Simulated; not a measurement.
Starting geometry of a relaxation of a model of amorphous Si$_{12}$B$_{24}$N$_{40}$, as a machine-learned potential (CHGNet) left it. It is a model cell: composition and starting density were chosen by hand, and all elements were melted together.

```
B6N10Si3
1.0
    9.70708     0.00000     0.00000
    0.00000     9.70708     0.00000
    0.00000     0.00000     9.70708
Si B N
12 24 40
Direct
  0.10201   0.71546   0.10492
  0.29330   0.03886   0.35925
  0.27931   0.58358   0.25737
  0.47484   0.56647   0.54001
  0.76556   0.04241   0.23921
  0.05592   0.14292   0.34225
  0.12237   0.90601   0.58736
  0.66176   0.30453   0.26459
  0.26767   0.39344   0.04238
  0.82029   0.21276   0.97821
  0.78181   0.50719   0.50636
  0.68800   0.72448   0.68244
  0.95132   0.05956   0.82145
  0.53398   0.34607   0.93820
  0.49039   0.90348   0.16800
  0.29233   0.92385   0.83290
  0.87433   0.86018   0.70806
  0.52991   0.12753   0.41355
  0.35119   0.28704   0.28115
  0.71364   0.39939   0.94319
  0.70594   0.97762   0.51907
  0.98455   0.47894   0.99117
  0.27420   0.68245   0.52397
  0.41525   0.71870   0.76842
  0.61274   0.63482   0.92816
  0.25989   0.97043   0.07843
  0.99797   0.99490   0.09675
  0.91191   0.40978   0.37400
  0.85762   0.69688   0.92998
  0.64679   0.80379   0.08364
  0.04984   0.64607   0.41176
  0.85151   0.28893   0.69818
  0.36254   0.05619   0.63097
  0.36011   0.16564   0.88049
  0.36768   0.73891   0.01293
  0.43424   0.29327   0.66587
  0.75404   0.41647   0.35474
  0.88473   0.18346   0.78313
  0.74687   0.88585   0.61700
  0.94000   0.55104   0.43509
  0.50226   0.24278   0.31872
  0.72466   0.70709   0.00869
  0.99275   0.94867   0.71638
  0.12279   0.90178   0.08512
  0.74346   0.19618   0.15596
  0.30324   0.03645   0.93831
  0.84115   0.73370   0.77987
  0.32692   0.78363   0.87261
  0.98096   0.28709   0.37092
  0.13503   0.00966   0.44137
  0.27589   0.65476   0.08870
  0.39148   0.29874   0.95181
  0.49571   0.78581   0.07568
  0.27195   0.95243   0.68440
  0.65272   0.26189   0.91551
  0.35654   0.62001   0.41071
  0.80592   0.39903   0.63959
  0.39502   0.17015   0.72943
  0.97759   0.63882   0.99648
  0.93528   0.05889   0.97491
  0.46185   0.40210   0.59702
  0.67573   0.06649   0.41392
  0.32847   0.41682   0.20913
  0.64917   0.62198   0.54175
  0.35975   0.96390   0.20321
  0.11010   0.64711   0.27340
  0.24058   0.19240   0.29571
  0.37099   0.67722   0.63744
  0.56007   0.70121   0.80152
  0.10941   0.41328   0.00219
  0.41925   0.05930   0.48918
  0.13007   0.73048   0.52372
  0.85594   0.39678   0.97628
  0.94474   0.02691   0.23348
  0.59063   0.48954   0.95076
  0.64842   0.92117   0.17832
```

These are PBE, scalar-relativistic without spin-orbit coupling (plane waves to 420 eV, PAW) values and carry that method's errors. Sampling: the zone centre alone; Fermi-Dirac width 0.02 eV; no spin polarisation. The cell may change its shape at fixed volume.

Cut-offs for bonds: Si-Si 2.60 Å, Si-B 2.28 Å, Si-N 2.14 Å, B-B 1.97 Å, B-N 1.76 Å, N-N 1.70 Å. Two cations that share two anions don't count as bonded, nor two that share one unless they lie closer than Si-Si 2.38 Å, Si-B 2.09 Å, B-B 1.80 Å.

**Question.** What does the relaxation do?

**Answer.** The energy falls by 16 meV/atom in 10 steps, and the largest force component goes from 1.58 to 0.024 eV/Å. The calculation finished and met its thresholds. Stress components of up to 3.9 GPa stay. Mean coordination at one set of cut-offs (metal atoms count anions alone where O, N, F or Cl are present): Si 3.92 to 3.92, B 2.88 to 2.88, N 2.90 to 2.90. A later run seeded with moments lost them.

**Question.** How do the atoms move (Å, apart from the cell's own change and a common shift)?

**Answer.** 
```
atom     dx     dy     dz
----  -----  -----  -----
N70    0.11   0.05  -0.24
N75    0.04   0.01   0.22
N67   -0.01  -0.12  -0.17
B20    0.09   0.12   0.12
N55    0.07   0.16  -0.03
N57   -0.17  -0.03   0.01
N49    0.13   0.08   0.00
N56   -0.12  -0.07   0.04
N73    0.10   0.05   0.07
N69   -0.05  -0.11   0.04
B22    0.10   0.07  -0.04
N59    0.10   0.06  -0.05
B15    0.08  -0.09   0.03
N58    0.10  -0.05   0.04
N76    0.08  -0.08   0.03
Si10   0.05   0.04  -0.09
Si9    0.00  -0.11  -0.01
N51   -0.01   0.09   0.06
N42    0.07   0.04  -0.07
N61   -0.10   0.01   0.03
Si2    0.00  -0.10  -0.03
N65    0.04  -0.09   0.01
Si11  -0.09  -0.03   0.01
Si12  -0.09  -0.04   0.00
Si4   -0.09   0.00   0.02
B19   -0.02  -0.05  -0.07
N72   -0.03   0.08   0.00
N53    0.05  -0.06   0.04
B34    0.05  -0.07   0.02
N52    0.02  -0.08   0.04
Si3   -0.08  -0.04   0.00
Si1    0.01   0.06   0.06
B23   -0.06   0.05   0.01
Si6    0.04   0.04  -0.06
B30    0.05  -0.06  -0.01
N40   -0.04  -0.01   0.07
N68    0.01   0.07  -0.02
B32   -0.07   0.01  -0.03
N47   -0.03  -0.04  -0.06
Si7   -0.01   0.04   0.05
B31   -0.04   0.03   0.04
N44   -0.02   0.04   0.05
N38    0.04   0.05  -0.02
N64   -0.06  -0.01  -0.02
B24   -0.06  -0.01   0.02
B28    0.04  -0.01  -0.04
N39   -0.05   0.00  -0.03
B13   -0.02   0.02  -0.05
N74   -0.01   0.05  -0.02
N45   -0.03   0.03  -0.04
N37    0.00  -0.05  -0.01
B29    0.05   0.01  -0.03
N66   -0.04  -0.02   0.03
B25    0.03  -0.04   0.03
N50   -0.02   0.04   0.03
N60   -0.04   0.00  -0.03
N46    0.01  -0.04   0.03
Si5   -0.02   0.04  -0.03
B27   -0.01   0.02  -0.04
B17   -0.04  -0.03  -0.02
B36    0.01   0.00   0.05
N63   -0.04  -0.01  -0.03
B26    0.03   0.00   0.04
N41   -0.04   0.00  -0.01
N48    0.03   0.03   0.02
B14    0.00   0.02   0.04
Si8    0.00  -0.01  -0.04
B35    0.03   0.00   0.02
B33    0.03   0.02   0.01
N43   -0.04   0.00   0.00
B21    0.01  -0.01  -0.03
N71   -0.03   0.01  -0.01
N54   -0.01   0.02   0.02
B16    0.00  -0.02   0.02
N62   -0.02   0.01  -0.02
B18   -0.01   0.02  -0.01
```
